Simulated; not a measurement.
Given:

```
CELL_PARAMETERS angstrom
      0.00000     2.51696     2.46209
      2.51696     0.00000     2.46209
      2.51696     2.51696     0.00000
ATOMIC_POSITIONS crystal
  Pb 0.00000 0.00000 0.00000
```

A single point on Pb with a change (uniaxial strain ε_zz = −2.18 %), its geometry relaxed with PBE.

Computed with Kohn–Sham DFT with the PBE functional, run with PAW and 420 eV plane waves, spin-orbit coupling included. Settings: 16×16×16 k-points, 0.05 eV Fermi–Dirac smearing.

Task: Predict the pressure and band gap.

Result: 
- Pressure = 1.1 GPa
- Band gap = zero

Single points use the geometry relaxed with PBE. No phonon test of stability was made. The cell was made from Pb in the fcc (Cu type) structure (space group Fm-3m, No. 225) by this change: uniaxial strain ε_zz = −2.18 %.
